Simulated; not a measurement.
The reference is BN in the h-BN type structure (space group P6_3/mmc, No. 194; layered, stacked along the Cartesian z axis).

```yaml
crystal:
  lattice:
    - [2.50644, 0.00000, 0.00000]
    - [-1.25322, 2.17064, 0.00000]
    - [0.00000, 0.00000, 6.61469]
  atoms:
    - { symbol: B, position: [0.33333, 0.66667, 0.25000] }
    - { symbol: B, position: [0.66667, 0.33333, 0.75000] }
    - { symbol: N, position: [0.33333, 0.66667, 0.75000] }
    - { symbol: N, position: [0.66667, 0.33333, 0.25000] }
```

Calculations: PBE-D3(BJ) (plane waves to 420 eV, PAW, no spin-orbit coupling).

For the base:

- Band gap = 4.24 eV

Perturbation: a free-standing slab of 4 layers (8 atoms, 2 a layer) is cut normal to the stacking axis, with 15 Å of vacuum and the in-plane cell relaxed.

### Question
What does the calculation give for the band gap and excess energy per area of both faces after the change?

### Answer
The band gap rises by 0.07 eV (4.24 eV → 4.31 eV); the excess energy per area of both faces (slab less bulk energy over the cell's area: twice a surface energy) is 0.35 J/m².

The excess energy carries the mismatch between the slab's and the bulk's meshes. Whether these cells are dynamically stable was not tested.

The program is a first-principles code.
